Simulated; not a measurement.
# Step by step: formation energy of HC24 (P1) from the elements

This concerns the formation energy of HC24 (P1) from the elements. Reaction: 24 C (graphite) + 1/2 H2 (gas) → HC24 (P1). The sign is products less reactants. The value is per atom of the solid.

HC24 (P1), 25 atoms in the cell; this is a structure built by hand that this text hasn't matched to a measured one. The cell has an odd number of electrons and was run with no starting magnetic moments, so a magnetic state of lower energy isn't ruled out. Conventional cell: a = 4.9399 Å, b = 6.5353 Å, c = 6.8304 Å, α = 89.79°, β = 89.98°, γ = 79.09°.

Method: PAW, neutral cells at 0 K with nuclei at rest, on structures from PBE+D3(BJ). The program runs with its PAW set soft_1. Other levels take these structures. The lattices are those relaxed with PBE+D3(BJ), so at other levels the solids can be strained, which adds to the spread. Larger cells are relaxed from a start prepared with the learned potential CHGNet, on a coarser mesh till forces fall under 0.03 eV/Å, which some starts already meet. The r2SCAN runs included a D4 dispersion term, which is taken off here; the RPBE runs had none. Space groups of crystals are read within 0.01 Å.

Total energies of the cells in eV, at zero smearing width. They compare only within one column; the weights balance every element.

| cell | atoms | weight | r2SCAN | RPBE |
|---|---|---|---|---|
| HC24 (P1) | 25 | +2 | -6054.20617 | -6067.60482 |
| C (graphite) | 4 | −12 | -1006.65673 | -1008.87321 |
| H2 (gas) | 2 | −1 | -31.88930 | -32.07063 |

r2SCAN: 2 × (-6054.20617) − 12 × (-1006.65673) − (-31.88930) = 3.358 eV; dividing by 50 atoms gives 0.07 eV/atom.

RPBE: 2 × (-6067.60482) − 12 × (-1008.87321) − (-32.07063) = 3.340 eV; dividing by 50 atoms gives 0.07 eV/atom.

What follows from the r2SCAN value: A formula unit of HC24 has 25 atoms, so it forms with 0.0672 × 25 = 1.680 eV, or 162.1 kJ/mol at 96.485 kJ/mol per eV.
